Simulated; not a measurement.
# Effect of biaxial strain +1.76 %, plane normal [001], relaxed out of plane on V2O3

Consider V2O3 in the corundum structure (space group R-3c, No. 167; a = 4.9733 Å, c = 14.0094 Å (hexagonal axes); ferromagnetic). Axes: x lies along a and z along c of the hexagonal cell.

Now apply this change: tensile biaxial strain of 1.76 % in the plane normal to [001], as in epitaxy on a mismatched substrate; the out-of-plane cell vector and the atoms relax.

Method: r2SCAN, no SOC. Γ-centred 11×11×11 mesh, Fermi–Dirac width 0.05 eV.

The volume per atom goes up by 0.17 Å³ (10.00 Å³ → 10.17 Å³) and the space group remains R-3c (No. 167). The shortest interatomic distance grows by 0.013 Å, from 1.969 Å to 1.982 Å and the energy grows by 6.1 meV/atom. The band gap is still zero and the magnetic state is still ferromagnetic. The out-of-plane strain amounts to -1.78 % (rough) and the mean in-plane stress (compression positive) comes out as -5.5 GPa (rough).

The magnetic state is the one reached from the starting moments; the real material's order can differ, and small cells can't hold many antiferromagnetic ones. Without a gap, meshes like the base's 11×11×11 leave anisotropic stresses uncertain by several tenths of a GPa, and small strain energies with them. Stability against distortions was not tested. No Hubbard U is applied, and correlation can decide whether such a compound is a metal.
